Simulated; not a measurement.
Abridged output:

```
Pseudopotential: Rh, paw, valence charge 17
Crystal: 2 atoms, lattice volume = 27.111 Å³
Basis set: ecut = 420 eV, 537 PW (Γ), exchange–correlation on 36×36×60 points (8 copies of the dense FFT grid, shifted against one another)
Bands: 21, of which v1, the nominal top of the filled ones, is band 17 counted from 1 (16 counted from 0)
Symmetry: 24 space group operations
k-points: 264 of 4400
Functional: x = pbesol(κ = 0.804, μ = 0.12345679012345678), c = pbesol(β = 0.046)
SCF iter   1: F=—  HF=-12677.428328 eV  |F-HF|=—  |Δ(HF+E_count)|=         —  Δρ=1.33e-2  dr2=2.92e-2  ethr=1.77e-3  ⟨swp⟩=4.9  Hψ=21971  notcnv=0
SCF iter   2: F=—  HF=-12677.424243 eV  |F-HF|=—  |Δ(HF+E_count)|=   4.08e-3  Δρ=6.95e-3  dr2=7.93e-3  ethr=8.58e-5  ⟨swp⟩=2.2  Hψ=9197  notcnv=0
SCF 1 converged in 7 iterations: F = -12677.421982 eV  dr2 = 9.67e-12
SCF converged after 7 iterations
Free energy (F): -12677.421982 eV
Internal energy: -12677.395592 eV  (E = F + TS)
E sigma→0 (E₀):  -12677.408787 eV
Entropy (-TS):   -0.026391 eV (-13.195 meV/atom)
Fermi energy:    22.754965 eV
--- Forces (eV/Å), atoms counted from 1 ---
  atom   1  Rh     0.00000000    -0.00000000     0.00000000
  atom   2  Rh     0.00000000     0.00000000     0.00000000
--- Stress (GPa, compression-positive) ---
       -0.004605       0.000000       0.000000
        0.000000      -0.004605       0.000000
        0.000000       0.000000      -0.004621
  P = ⅓ Tr σ = -0.0046 GPa (-0.046 kbar)
```

What was computed, and what are the main results?

Rh in the hcp (Mg type) structure (space group P6_3/mmc, No. 194; a model cell, its experimental status unchecked), 2 atoms in the cell, with DFT with PBEsol, PAW potentials and a 420 eV plane-wave cutoff, no SOC. The last SCF converged to F = -12677.421982 eV, or -6338.7110 eV per atom, at a pressure of 0.00 GPa. The total energy compares only with runs of the same code, potentials and settings.

No phonon test of stability was made. The final runs are not spin-polarised. The cell was made from Co by this change: Co → Rh; the result is a model cell, its experimental status unchecked. Rh lies near a magnetic instability that expansion can trigger; it was not tested. This is not the structure that Rh has at room temperature and ambient pressure.
